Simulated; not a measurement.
## Gap of a stack of sheets at several levels: stacks of three to six sheets

On the PBE+D3(BJ) geometry and on sampled points. Materials are held in the type, stacking or cell given, stable or not, often strained; cubic perovskites are untilted by symmetry. Rows are the cases that had run and converged at both levels, not a random draw. Left out are close starts of contacts and stacks whose levels ran on geometries that differ and some materials kept out of this collection; a table shows part of the rows.

Plane-wave PAW runs of the program at 420 eV; SOC marks spin–orbit coupling, which the other levels lack. These are levels of theory set side by side, not measurements.

Stackings: sheets are antiparallel without lateral shift in rows 1, 2 and 6, parallel without shift in rows 4, 5, 7 and 8, and parallel with a shift of (1/3, 2/3) in row 3. Rows of one material can thus differ in stacking as well as in the number of sheets.

```
system                                                               PBE (eV)     PBE+SOC
-------------------------------------------------------------------  --------  ----------
(1) antimonene on antimonene on antimonene (6 atoms)                     0.70        0.49
(2) GaN-ML on GaN-ML on GaN-ML on GaN-ML (8 atoms)                       2.18  (withheld)
(3) WSSe on WSSe on WSSe (9 atoms)                                       0.25  (withheld)
(4) MoS2 on MoS2 on MoS2 (9 atoms)                                       1.38  (withheld)
(5) InSe on InSe on InSe (12 atoms)                                      1.01  (withheld)
(6) SnS2 on SnS2 on SnS2 on SnS2 (12 atoms)                              1.40  (withheld)
(7) GaN-ML on GaN-ML on GaN-ML on GaN-ML (8 atoms)                       1.34        1.34
(8) PtSe2 on PtSe2 on PtSe2 (9 atoms)                                    0.11  (withheld)
(9) MoS2 on MoS2 on MoS2 on MoS2 (12 atoms)                              0.88        0.85
(10) arsenene on arsenene on arsenene (6 atoms)                          0.00        0.00
(11) arsenene on arsenene on arsenene on arsenene (8 atoms)              0.00        0.00
(12) antimonene on antimonene on antimonene on antimonene (8 atoms)      0.40        0.31
```

### Question
Complete the blanks.

### Answer

- (2) GaN-ML on GaN-ML on GaN-ML on GaN-ML (8 atoms), PBE+SOC: 2.18
- (3) WSSe on WSSe on WSSe (9 atoms), PBE+SOC: 0.05
- (4) MoS2 on MoS2 on MoS2 (9 atoms), PBE+SOC: 1.35
- (5) InSe on InSe on InSe (12 atoms), PBE+SOC: 0.99
- (6) SnS2 on SnS2 on SnS2 on SnS2 (12 atoms), PBE+SOC: 1.40
- (8) PtSe2 on PtSe2 on PtSe2 (9 atoms), PBE+SOC: 0.05
